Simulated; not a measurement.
Start from InN in the wurtzite structure (space group P6_3mc, No. 186; a = 3.547 Å, c = 5.723 Å).

The other end (x = 1) is GaN in the wurtzite structure (space group P6_3mc, No. 186): 11.37 Å³/atom, gap 2.35 eV.

Computed with r2SCAN, no spin-orbit coupling.

Ga replaces a fraction x of In; each row is one arrangement (x, atoms in the cell, starting space group or random), fully relaxed.

One change was made to it. Results:

```csv
quantity,base,after
mixing energy (to 0.01 eV only: unlike meshes or grids),–,+0.03 eV/atom
mean first-shell distances,–,"In–N 2.145 Å (end compound 2.161 Å), Ga–N 1.960 Å (end compound 1.946 Å)"
volume per atom,15.59 Å³,12.64 Å³
```

Task: Which change produced these results?
A) x(Ga) = 0.667, 12 atoms, Cc
B) x(Ga) = 0.833, 12 atoms, Cm
C) x(Ga) = 0.167, 12 atoms, P31m
D) x(Ga) = 0.333, 12 atoms, Cm (arrangement A)

Result: A, x(Ga) = 0.667, 12 atoms, Cc. For comparison, the mean first-shell distances in the other runs: x(Ga) = 0.333, 12 atoms, Cm (arrangement A) gives In–N 2.148 Å (end compound 2.161 Å), Ga–N 1.988 Å (end compound 1.946 Å); x(Ga) = 0.167, 12 atoms, P31m gives In–N 2.162 Å (end compound 2.161 Å), Ga–N 1.968 Å (end compound 1.946 Å); x(Ga) = 0.833, 12 atoms, Cm gives In–N 2.111 Å (end compound 2.161 Å), Ga–N 1.961 Å (end compound 1.946 Å).

These are small ordered cells, not random alloys; other orderings at the same x differ. Whether these cells are dynamically stable was not tested. A zero or small gap of InN and In5GaN6 can be the functional's error rather than a property of the material.
